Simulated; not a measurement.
Consider this model of amorphous silicon nitride (Si₃₀N₄₀).

```yaml
crystal:
  lattice:
    - [9.49413, 0.00000, 0.00000]
    - [0.00000, 9.49413, 0.00000]
    - [0.00000, 0.00000, 9.49413]
  atoms:
    - { symbol: Si, position: [0.56396, 0.81277, 0.66532] }
    - { symbol: Si, position: [0.48338, 0.42601, 0.99161] }
    - { symbol: Si, position: [0.49842, 0.92589, 0.39024] }
    - { symbol: Si, position: [0.21767, 0.37405, 0.84513] }
    - { symbol: Si, position: [0.07639, 0.81153, 0.85193] }
    - { symbol: Si, position: [0.85962, 0.12950, 0.94027] }
    - { symbol: Si, position: [0.02877, 0.52227, 0.74527] }
    - { symbol: Si, position: [0.82922, 0.82167, 0.06671] }
    - { symbol: Si, position: [0.16294, 0.32405, 0.52145] }
    - { symbol: Si, position: [0.82093, 0.64721, 0.54766] }
    - { symbol: Si, position: [0.11648, 0.09936, 0.93866] }
    - { symbol: Si, position: [0.11390, 0.76921, 0.57952] }
    - { symbol: Si, position: [0.93372, 0.48522, 0.32461] }
    - { symbol: Si, position: [0.36327, 0.72070, 0.37880] }
    - { symbol: Si, position: [0.71584, 0.57447, 0.20617] }
    - { symbol: Si, position: [0.93031, 0.19042, 0.41640] }
    - { symbol: Si, position: [0.98969, 0.55604, 0.04770] }
    - { symbol: Si, position: [0.49471, 0.69153, 0.13731] }
    - { symbol: Si, position: [0.04122, 0.75231, 0.31333] }
    - { symbol: Si, position: [0.35501, 0.65943, 0.84736] }
    - { symbol: Si, position: [0.61427, 0.02891, 0.90193] }
    - { symbol: Si, position: [0.58030, 0.15819, 0.37404] }
    - { symbol: Si, position: [0.24286, 0.13055, 0.35188] }
    - { symbol: Si, position: [0.03245, 0.07592, 0.65130] }
    - { symbol: Si, position: [0.32642, 0.90804, 0.07280] }
    - { symbol: Si, position: [0.96252, 0.05030, 0.20890] }
    - { symbol: Si, position: [0.73985, 0.98093, 0.58113] }
    - { symbol: Si, position: [0.35685, 0.16407, 0.04900] }
    - { symbol: Si, position: [0.73691, 0.28221, 0.15707] }
    - { symbol: Si, position: [0.41530, 0.39401, 0.28053] }
    - { symbol: N, position: [0.41744, 0.08708, 0.39908] }
    - { symbol: N, position: [0.37021, 0.47423, 0.86545] }
    - { symbol: N, position: [0.59413, 0.31354, 0.29139] }
    - { symbol: N, position: [0.84511, 0.44448, 0.14868] }
    - { symbol: N, position: [0.17408, 0.92589, 0.95061] }
    - { symbol: N, position: [0.68820, 0.74720, 0.15335] }
    - { symbol: N, position: [0.46368, 0.02351, 0.99774] }
    - { symbol: N, position: [0.19991, 0.78608, 0.41249] }
    - { symbol: N, position: [0.94817, 0.71730, 0.96301] }
    - { symbol: N, position: [0.87260, 0.10081, 0.56273] }
    - { symbol: N, position: [0.17245, 0.68082, 0.75198] }
    - { symbol: N, position: [0.06530, 0.08968, 0.34481] }
    - { symbol: N, position: [0.77547, 0.96387, 0.96577] }
    - { symbol: N, position: [0.07040, 0.46199, 0.91871] }
    - { symbol: N, position: [0.99722, 0.35854, 0.43314] }
    - { symbol: N, position: [0.15887, 0.41347, 0.67560] }
    - { symbol: N, position: [0.98799, 0.14086, 0.81219] }
    - { symbol: N, position: [0.97782, 0.70294, 0.47758] }
    - { symbol: N, position: [0.17358, 0.15118, 0.56654] }
    - { symbol: N, position: [0.04533, 0.59323, 0.22090] }
    - { symbol: N, position: [0.43028, 0.83956, 0.24167] }
    - { symbol: N, position: [0.87027, 0.54542, 0.68398] }
    - { symbol: N, position: [0.25460, 0.20925, 0.90335] }
    - { symbol: N, position: [0.82090, 0.16608, 0.26872] }
    - { symbol: N, position: [0.69875, 0.22099, 0.98081] }
    - { symbol: N, position: [0.61160, 0.99894, 0.71953] }
    - { symbol: N, position: [0.99194, 0.14316, 0.06229] }
    - { symbol: N, position: [0.42414, 0.57633, 0.28948] }
    - { symbol: N, position: [0.04887, 0.89834, 0.68774] }
    - { symbol: N, position: [0.28080, 0.32182, 0.37685] }
    - { symbol: N, position: [0.46218, 0.79789, 0.50988] }
    - { symbol: N, position: [0.58651, 0.53229, 0.07845] }
    - { symbol: N, position: [0.77295, 0.55950, 0.38088] }
    - { symbol: N, position: [0.65970, 0.00291, 0.41780] }
    - { symbol: N, position: [0.26461, 0.06710, 0.16726] }
    - { symbol: N, position: [0.35364, 0.72897, 0.02201] }
    - { symbol: N, position: [0.50597, 0.71081, 0.78670] }
    - { symbol: N, position: [0.73450, 0.79848, 0.59868] }
    - { symbol: N, position: [0.39788, 0.32595, 0.10964] }
    - { symbol: N, position: [0.94668, 0.87077, 0.20614] }
```

Methods: PBE; HSE06. Neutral PBE cell, which sets geometry, pressure and energy: sampling: a 2×2×2 Γ-centred mesh; Fermi-Dirac width 0.02 eV; no spin polarisation. Exact exchange is cut at the faces of this 9 Å cell, which leaves hybrid gaps a finite-size error.

A CHGNet melt-quench gave the starting glass, which DFT then relaxed. N atoms were pushed apart during the dynamics, to hinder bonds among them. It is a model cell: composition and starting density were chosen by hand, and all elements were melted together. No dispersion term was used. The quench was far faster than any real one, so the model tends to hold more defects than a real film. Values belong to this one cell and scatter from quench to quench. The volume was held where the preparation left it.

Give the pressure, the energy against reference phases and the spacing of the highest filled and lowest empty levels.


The pressure on a 2×2×2 Γ-centred mesh is 25.8 kbar and the largest force and stress component on that mesh (the relaxation ran on the zone centre alone) is 0.07 eV/Å and 5.9 GPa. The energy relative to beta Si3N4 (lowest mix at this level among the phases computed, not always the ambient ones) comes out as 462 meV/atom. The gap between localised states on a 2×2×2 Γ-centred mesh (PBE) is 1.78 eV, the gap between localised states at the zone centre (PBE) comes out as 1.77 eV and the gap between localised states at the zone centre (HSE06) comes out as 3.02 eV. The distance between the nearest levels spread over more than a fifth of the atoms or a third of the atoms of their main element (six at least) (PBE, zone centre) is 3.64 eV.

At PBE and the zone centre, how localised are the states just below and above the Fermi level (participation number: the atoms over which a state spreads)?

The highest filled state is spread over 5.2 atoms' worth, largest on N52, with weights by element (charge in smoothed Voronoi cells) N 0.88, Si 0.12. The lowest empty state is spread over 6.6 atoms' worth, largest on Si2, with weights by element (charge in smoothed Voronoi cells) Si 0.54, N 0.46.

At PBE the levels at both edges of the gap are localised (band-tail or defect states), and the nearest spread-out levels lie 3.6 eV apart at the zone centre.

Cut-offs for bonds: Si-Si 2.60 Å, Si-N 2.26 Å, N-N 1.70 Å. Two cations that share two anions don't count as bonded, nor two that share one unless they lie closer than Si-Si 2.38 Å.

Added carriers, by the program with PBE on the zone centre alone. Charged cells keep the cell fixed and stand in a uniform background, with no image correction, at a width of 0.01 eV; where the count is odd the moment is locked at 1 μB, unless the neutral cell bore moments. Each starts from the undistorted neutral geometry alone. PBE's self-interaction favours spread-out carriers, so it can miss traps that a hybrid finds.

What happens at PBE when the cell takes an extra electron and the atoms relax?

Relaxation lowers the charged cell by 0.60 eV. The largest moves are Si2 0.19 Å, N55 0.14 Å, N32 0.13 Å, N69 0.11 Å. The level that holds the added charge spreads over 4.7 atoms' worth, most on Si2 (weight 0.42): a localised (trapped) carrier, which neighbours of that atom can share. No bond crosses its cut-off with a change of over 0.15 Å. Made neutral again at that geometry, the cell lies +0.65 eV from the neutral start (a closed shell was imposed there, with levels 0.31 eV apart, so this is an upper bound).

What happens at PBE when the cell takes a hole and the atoms relax?

Relaxation lowers the charged cell by 1.99 eV. The largest moves are Si21 0.97 Å, Si2 0.57 Å, N67 0.52 Å, N55 0.44 Å. The level that was emptied spreads over 3.1 atoms' worth, most on N49 (weight 0.54): a localised carrier, in a network that has changed. Bonds broken: Si21-N55, Si23-N49. Bonds formed: Si2-N55, Si21-N67. Made neutral again at that geometry, the cell lies -0.73 eV from the neutral start (a closed shell was imposed there, with levels 0.39 eV apart, so this is an upper bound). So charging annealed the glass: the drop above is no trapping energy of the starting network.
